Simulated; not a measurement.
## A computed series for TlBr: response to strain

Consider TlBr in the CsCl type structure (space group Pm-3m, No. 221).

```
CELL_PARAMETERS angstrom
      3.91453     0.00000     0.00000
      0.00000     3.91453     0.00000
      0.00000     0.00000     3.91453
ATOMIC_POSITIONS crystal
  Tl 0.00000 0.00000 0.00000
  Br 0.50000 0.50000 0.50000
```

Cartesian axes are those of the cell as printed.

Strains are applied to the cell and any free atomic positions relax.

Method: PBEsol/PAW, scalar-relativistic without spin-orbit coupling.

| uniaxial strain ε_zz (%) | band gap (eV) |
|---|---|
| -3 | 1.34 |
| -2.5 | 1.38 |
| -2 | ? |
| -1.5 | 1.47 |
| -1 | 1.51 |
| -0.5 | 1.55 |
| 0 | 1.59 |

Fit E_g = E₀ + Dε (ε in %) to the rows shown and predict the withheld row.

Least squares on the printed values gives E₀ = 1.59 eV, D = 84.0 meV per % of strain (largest residual 0.00 eV); this predicts 1.42 eV, and the run gives 1.43 eV, in agreement.

Spin-orbit coupling, missing from the scalar runs, can matter with Tl. No phonon test of stability was made.
